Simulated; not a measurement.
Cubic perovskite TlCdF3, treated with LDA (plane waves, PAW).

Run with plane-wave cutoff 520 eV, 8×8×8 k mesh, Fermi–Dirac smearing 0.01 eV, scalar-relativistic PAW data made under PBE.

Properties against volume:

```json
[
 {"V (Å³/atom)": "15.162", "P (GPa)": "5.82", "direct gap at Γ (eV)": "7.601", "smallest gap on the k mesh (eV)": "3.299"},
 {"V (Å³/atom)": "15.485", "P (GPa)": "3.65", "direct gap at Γ (eV)": "7.347", "smallest gap on the k mesh (eV)": "3.361"},
 {"V (Å³/atom)": "15.807", "P (GPa)": "1.73", "direct gap at Γ (eV)": "7.104", "smallest gap on the k mesh (eV)": "3.417"},
 {"V (Å³/atom)": "16.130", "P (GPa)": "0.02", "direct gap at Γ (eV)": "6.872", "smallest gap on the k mesh (eV)": "3.468"},
 {"V (Å³/atom)": "16.452", "P (GPa)": "-1.50", "direct gap at Γ (eV)": "6.649", "smallest gap on the k mesh (eV)": "3.513"},
 {"V (Å³/atom)": "16.775", "P (GPa)": "-2.84", "direct gap at Γ (eV)": "6.436", "smallest gap on the k mesh (eV)": "3.553"},
 {"V (Å³/atom)": "17.098", "P (GPa)": "-4.04", "direct gap at Γ (eV)": "6.232", "smallest gap on the k mesh (eV)": "3.588"}
]
```

The fundamental gap (3.47 eV at the equilibrium volume, with added k points) lies elsewhere than Γ–Γ.

Note: the volume lies 5 % below that of the published cell.

Spin–orbit coupling is not included; with these elements it can move the gap by several tenths of an eV or more.

The program is a first-principles code.
